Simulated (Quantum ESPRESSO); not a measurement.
A self-consistent single point of RbSrCO3F (P-6m2, 7 atoms in the cell) with Quantum ESPRESSO

Computed with PBEsol, GBRV 1.5 ultrasoft (PBESOL) pseudopotentials (plane waves; Quantum ESPRESSO).

The input file:

```fortran
&CONTROL
 calculation = 'scf'
 prefix = 'pwscf'
 outdir = './out'
 pseudo_dir = './'
 tprnfor = .true.
 tstress = .true.
/
&SYSTEM
 ibrav = 4
 A = 5.4033267420
 C = 4.8910560000
 nat = 7
 ntyp = 5
 ecutwfc = 40
 ecutrho = 200
 occupations = 'smearing'
 smearing = 'gauss'
 degauss = 0.0036749
/
&ELECTRONS
 conv_thr = 1.0d-8
/
ATOMIC_SPECIES
Rb    85.4678  rb_pbesol_v1.uspp.F.UPF
Sr    87.6200  sr_pbesol_v1.uspp.F.UPF
C     12.0110  c_pbesol_v1.2.uspp.F.UPF
O     15.9990  o_pbesol_v1.2.uspp.F.UPF
F     18.9984  f_pbesol_v1.4.uspp.F.UPF
ATOMIC_POSITIONS {angstrom}
Rb    2.7016633710    1.5598060745    0.0000000000
Sr    0.0000000000    0.0000000000    2.4455280000
C     0.0000000000    3.1196121490    2.4455280000
O     0.0000000000    4.4300208302    2.4455280000
O     1.1348472073    2.4644078084    2.4455280000
O    -1.1348472073    2.4644078084    2.4455280000
F     0.0000000000    0.0000000000    0.0000000000
K_POINTS {automatic}
5 5 5  0 0 0
```

Output (repeated stretches shortened):

```
     G-vector sticks info
     --------------------
     sticks:   dense  smooth     PW     G-vecs:    dense   smooth      PW
     Sum        1417    1159    337                39797    28555    4375

     bravais-lattice index     =            4
     lattice parameter (alat)  =      10.2108  a.u.
     unit-cell volume          =     834.5499 (a.u.)^3
     number of atoms/cell      =            7
     number of atomic types    =            5
     number of electrons       =        48.00
     number of Kohn-Sham states=           29
     kinetic-energy cutoff     =      40.0000  Ry
     charge density cutoff     =     200.0000  Ry
     scf convergence threshold =      1.0E-08
     mixing beta               =       0.7000
     number of iterations used =            8  plain     mixing
     Exchange-correlation= SLA  PW   PSX  PSC
                           (   1   4  10   8   0   0   0)

     crystal axes: (cart. coord. in units of alat)
               a(1) = (   1.000000   0.000000   0.000000 )
               a(2) = (  -0.500000   0.866025   0.000000 )
               a(3) = (   0.000000   0.000000   0.905193 )

     reciprocal axes: (cart. coord. in units 2 pi/alat)
               b(1) = (  1.000000  0.577350 -0.000000 )
               b(2) = (  0.000000  1.154701  0.000000 )
               b(3) = (  0.000000 -0.000000  1.104736 )

     ./rb_pbesol_v1.uspp.F.UPF
     Pseudo is Ultrasoft + core correction, Zval =  9.0
     Using radial grid of  881 points,  6 beta functions with:
     Q(r) pseudized with  8 coefficients,  rinner =    1.900   1.900   1.900
                                                       1.900   1.900

     ./sr_pbesol_v1.uspp.F.UPF
     Pseudo is Ultrasoft + core correction, Zval = 10.0
     Using radial grid of  883 points,  6 beta functions with:
     Q(r) pseudized with  6 coefficients,  rinner =    1.400   1.400   1.400
                                                       1.400   1.400

     ./c_pbesol_v1.2.uspp.F.UPF
     Pseudo is Ultrasoft + core correction, Zval =  4.0
     Using radial grid of  721 points,  4 beta functions with:
     Q(r) pseudized with  8 coefficients,  rinner =    1.100   1.100   1.100

     ./o_pbesol_v1.2.uspp.F.UPF
     Pseudo is Ultrasoft + core correction, Zval =  6.0
     Using radial grid of  737 points,  5 beta functions with:
     Q(r) pseudized with  8 coefficients,  rinner =    0.900   0.900   0.900
                                                       0.900   0.900

     ./f_pbesol_v1.4.uspp.F.UPF
     Pseudo is Ultrasoft, Zval =  7.0
     Using radial grid of  799 points,  4 beta functions with:
     Q(r) pseudized with  8 coefficients,  rinner =    0.950   0.950   0.950

     atomic species   valence    mass     pseudopotential
     Rb                9.00    85.46780     Rb( 1.00)
     Sr               10.00    87.62000     Sr( 1.00)
     C                 4.00    12.01100     C ( 1.00)
     O                 6.00    15.99900     O ( 1.00)
     F                 7.00    18.99840     F ( 1.00)

     12 Sym. Ops. (no inversion) found

   Cartesian axes

     site n.     atom                  positions (alat units)
         1        Rb     tau(   1) = (   0.5000000   0.2886751   0.0000000  )
         2        Sr     tau(   2) = (   0.0000000   0.0000000   0.4525967  )
         3        C      tau(   3) = (   0.0000000   0.5773503   0.4525967  )
         4        O      tau(   4) = (   0.0000000   0.8198691   0.4525967  )
         5        O      tau(   5) = (   0.2100275   0.4560908   0.4525967  )
         6        O      tau(   6) = (  -0.2100275   0.4560908   0.4525967  )
         7        F      tau(   7) = (   0.0000000   0.0000000   0.0000000  )

     number of k points=    15  Gaussian smearing, width (Ry)=  0.0037
                       cart. coord. in units 2pi/alat
        k(    1) = (   0.0000000   0.0000000   0.0000000), wk =   0.0160000
        k(    2) = (   0.0000000   0.0000000   0.2209472), wk =   0.0320000
        k(    3) = (   0.0000000   0.0000000   0.4418945), wk =   0.0320000
   [... 12 lines left out ...]

     Dense  grid:    39797 G-vectors     FFT dimensions: (  45,  45,  45)

     Smooth grid:    28555 G-vectors     FFT dimensions: (  45,  45,  40)

     Initial potential from superposition of free atoms

     starting charge      47.4634, renormalised to      48.0000

     negative rho (up, down):  1.336E-01 0.000E+00

     Self-consistent Calculation

     iteration #  1     ecut=    40.00 Ry     beta= 0.70
     Davidson diagonalization with overlap
     ethr =  1.00E-02,  avg # of iterations =  2.0

     negative rho (up, down):  1.324E-01 0.000E+00

     total energy              =    -280.11024393 Ry
     estimated scf accuracy    <       0.90594299 Ry

     iteration #  2     ecut=    40.00 Ry     beta= 0.70
     Davidson diagonalization with overlap
     ethr =  1.89E-03,  avg # of iterations =  3.5

     negative rho (up, down):  1.338E-01 0.000E+00

     total energy              =    -280.31471047 Ry
     estimated scf accuracy    <       1.06151997 Ry

     iteration #  3     ecut=    40.00 Ry     beta= 0.70
     Davidson diagonalization with overlap
     ethr =  1.89E-03,  avg # of iterations =  2.0

     negative rho (up, down):  1.350E-01 0.000E+00

     total energy              =    -280.51198595 Ry
     estimated scf accuracy    <       0.00985779 Ry

   [... 5 blocks of this kind left out ...]

     iteration #  9     ecut=    40.00 Ry     beta= 0.70
     Davidson diagonalization with overlap
     ethr =  2.68E-09,  avg # of iterations =  2.9

     negative rho (up, down):  1.352E-01 0.000E+00

     total energy              =    -280.51859311 Ry
     estimated scf accuracy    <       0.00000004 Ry

     iteration # 10     ecut=    40.00 Ry     beta= 0.70
     Davidson diagonalization with overlap
     ethr =  8.52E-11,  avg # of iterations =  4.0

     negative rho (up, down):  1.352E-01 0.000E+00

     End of self-consistent calculation

          k = 0.0000 0.0000 0.0000 (  3541 PWs)   bands (ev):

   -28.8010 -21.1525 -17.4883 -17.2160 -14.3922 -14.3922 -11.0028 -10.9130
   -10.9130  -5.3105  -5.3105  -5.2665  -3.8374  -1.5915  -1.5915  -1.4364
     1.1761   1.1761   1.3431   2.3106   2.3106   2.3468   2.3468   3.6896
     7.7385   9.4632  10.1505  10.1505  11.3818

          k = 0.0000 0.0000 0.2209 (  3565 PWs)   bands (ev):

   -28.7989 -21.1506 -17.4907 -17.2696 -14.3911 -14.3911 -10.9102 -10.9102
   -10.8512  -5.4011  -5.3134  -5.3134  -3.6410  -1.6167  -1.6167  -1.5121
     0.9894   1.1381   1.1381   2.3040   2.3040   2.3846   2.3846   3.6905
     8.1404   9.3227  10.2023  10.2024  11.3195

   [... 13 blocks of this kind left out ...]

     the Fermi energy is     6.7939 ev

!    total energy              =    -280.51859312 Ry
     estimated scf accuracy    <          7.0E-09 Ry
     smearing contrib. (-TS)   =      -0.00000000 Ry
     internal energy E=F+TS    =    -280.51859312 Ry

     The total energy is F=E-TS. E is the sum of the following terms:
     one-electron contribution =    -123.94322144 Ry
     hartree contribution      =      83.87399560 Ry
     xc contribution           =     -65.70580132 Ry
     ewald contribution        =    -174.74356596 Ry

     convergence has been achieved in  10 iterations

     negative rho (up, down):  1.352E-01 0.000E+00

     Forces acting on atoms (cartesian axes, Ry/au):

     atom    1 type  1   force =     0.00000000   -0.00000000    0.00000000
     atom    2 type  2   force =     0.00000000    0.00000000    0.00000000
     atom    3 type  3   force =     0.00000000   -0.00000000    0.00000000
     atom    4 type  4   force =     0.00000000   -0.03014040    0.00000000
     atom    5 type  4   force =    -0.02610235    0.01507020    0.00000000
     atom    6 type  4   force =     0.02610235    0.01507020    0.00000000
     atom    7 type  5   force =     0.00000000    0.00000000    0.00000000

     Total force =     0.052205     Total SCF correction =     0.000115

     negative rho (up, down):  1.352E-01 0.000E+00
          total   stress  (Ry/bohr**3)                   (kbar)     P=      -43.13
  -0.00033356   0.00000000  -0.00000000          -49.07        0.00       -0.00
   0.00000000  -0.00033356  -0.00000000            0.00      -49.07       -0.00
  -0.00000000  -0.00000000  -0.00021240           -0.00       -0.00      -31.24

   JOB DONE.
```

The run converged in 10 iterations.

The starting cell comes from a database of computed structures (which also holds hypothetical and non-ambient phases and stackings), without a prior relaxation at this level. Its lattice was rescaled by a random factor within 2.5 % of one. With a pressure of about -4 GPa the cell is away from its equilibrium volume at this level.

Cost on one core of a shared machine: roughly 50 s.
